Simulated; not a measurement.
# Hypothetical CdI2 type TeS2, thickness series

Take TeS₂ in the CdI2 type structure (space group P-3m1, No. 164; a = 3.7920 Å, c = 5.7005 Å; a hypothetical phase, not in the database extracts checked; layered, stacked along the Cartesian z axis) as the base.

Free-standing slabs (3 atom(s) a layer) normal to the stacking axis with 15 Å of vacuum; in-plane cell relaxed.

Level of theory: PBE-D3(BJ), scalar-relativistic without spin-orbit coupling.

Notes on the quantities. excess energy per area of both faces: slab less bulk energy over the cell's area: twice a surface energy; uncertain by up to 0.2 J/m²; electron mass: in plane.

```tsv
variant	excess energy per area of both faces	in-plane lattice parameter a	gap character	band gap	electron mass
base	–	3.792 Å	–	0.12 eV	–
1 layer	0.35 J/m²	3.783 Å	indirect, K–Γ (64 % along) → Γ	0.65 eV	0.15 mₑ (at Γ)
2 layers	0.4 J/m²	…	indirect, Γ–M (33 % along) → Γ	…	0.13 mₑ (at Γ)
3 layers	0.4 J/m²	3.787 Å	indirect, K → Γ	0.40 eV	0.13 mₑ (at Γ)
4 layers	0.4 J/m²	3.790 Å	indirect, K → Γ	0.30 eV	0.13 mₑ (at Γ)
```

Task: Fill in the withheld entries from the trend.

Result: 
- 2 layers, in-plane lattice parameter a: 3.786 Å
- 2 layers, band gap: 0.52 eV

Slab and bulk use different k-meshes, which limits the precision of the excess energy. Spin-orbit coupling, missing from the scalar runs, can matter with Te. Effective masses come from finite differences of ±0.01 Å⁻¹. Whether these cells are dynamically stable was not tested. A zero or small gap of TeS2 can be the functional's error rather than a property of the material.
